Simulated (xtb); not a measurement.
xtb 6.7.1, GFN2-xTB: Cd(NMe2)(hfac)(dme), 40 atoms. The geometry is a generated start, not checked to be a minimum at this level.

| Quantity | Result |
|---|---|
| run flags | --grad |
| method | GFN2-xTB |
| --acc | 1 (default) |
| --etemp (K) | 300 (default) |
| basis functions | 109 |
| valence electrons | 134 |

Charge 0 and multiplicity 1 are set for this test and not shown to be the ground state.

One run each on 1 thread. Values of broydamp tried: 0.02, 0.05, 0.1, 0.2, 0.4 (default), 0.6, 0.8, 1.

Q: Predict the course of the SCC iterations along this series.

A: Fewest SCC iterations, within one of each other: 0.2 with 13, 0.4 (default) with 12, 0.6 with 13. The count rises to 24 at 0.02. All converge to one solution.

```json
[
 {"broydamp": "0.02", "SCC iterations": "24", "end": "same solution"},
 {"broydamp": "0.05", "SCC iterations": "19", "end": "same solution"},
 {"broydamp": "0.1", "SCC iterations": "16", "end": "same solution"},
 {"broydamp": "0.2", "SCC iterations": "13", "end": "same solution"},
 {"broydamp": "0.4 (default)", "SCC iterations": "12", "end": "same solution"},
 {"broydamp": "0.6", "SCC iterations": "13", "end": "same solution"},
 {"broydamp": "0.8", "SCC iterations": "14", "end": "same solution"},
 {"broydamp": "1", "SCC iterations": "15", "end": "same solution"}
]
```
